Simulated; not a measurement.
## Response to strain in RbVN2

Consider RbVN2 (space group I-42d, No. 122; a = 5.738 Å, c = 8.173 Å; a cell from a computed database, its experimental status unchecked). Axes: x, y, z lie along a, b, c of the conventional cell.

Strains are applied to the cell and any free atomic positions relax; under biaxial strain the out-of-plane vector relaxes too.

Level of theory: PBEsol (PAW, no spin-orbit coupling).

| biaxial strain, plane normal [001], relaxed out of plane (%) | out-of-plane strain (%) |
|---|---|
| -3.12 | 3.25 |
| -2.02 | 2.03 |
| -1.23 | ? |
| -1.11 | 1.09 |
| 0 | 0.00 |

**Question.** Fit ε⊥ = −νε + γε² (strains in %) to the rows shown and predict the withheld row.

**Answer.** Least squares on the printed values gives ν = 0.94 (the biaxial Poisson response) and γ = 0.031 (largest residual 0.00 %); this predicts 1.21 %, and the run gives 1.21 %, in agreement.

Whether these cells are dynamically stable was not tested. Starting moments died away, wholly or in part, for the base; another magnetic solution may exist. All final runs are without spin polarisation.
